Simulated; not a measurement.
Si on the 1x1 (110) surface of zinc-blende GaAs (cut with top plane As + Ga), one in a 2x1 cell, energies for each (46.7 Å²). Energies are against bulk silicon, per atom (not a free Si atom), without zero-point or thermal terms; each row is named by its start. No converged result for: 3 more starts.

Host crystal: zinc-blende GaAs, with a band gap (PBE, scalar-relativistic without spin-orbit coupling).

These are PBE (plane waves to 420 eV, PAW) values and carry that method's errors.

Set-up: 21 atoms, 8.6 Å thick at the start under the adsorbate (thin: gaps and levels are the slab's own); mesh 3x4x1; 0.01 eV smearing; dipole correction on; 8 atoms held, the rest relaxed; each run with such symmetry as its start has; spin-polarised, no spin-orbit, no U, no dispersion correction.

A negative adsorption energy means that the adsorbate is more stable on the surface than in its reference. Starts that drift may end in the same place. Heights count from the host atoms within 0.3 Å of the top one.

```json
[
 {"starting site": "hollow beside As", "E_ads (eV)": "1.84", "height (Å)": "0.78", "nearest host atom (Å)": "Ga 2.49", "bonded to": "As + 2 Ga", "change of the vacuum step (eV)": "-0.15", "lateral drift (Å)": "1.0", "moment (μB)": "0.0"},
 {"starting site": "bridge As-Ga (span 5.0 Å)", "E_ads (eV)": "1.76", "height (Å)": "0.19", "nearest host atom (Å)": "As 2.49", "bonded to": "As + 2 Ga", "change of the vacuum step (eV)": "-0.27", "lateral drift (Å)": "1.3", "moment (μB)": "0.0"}
]
```
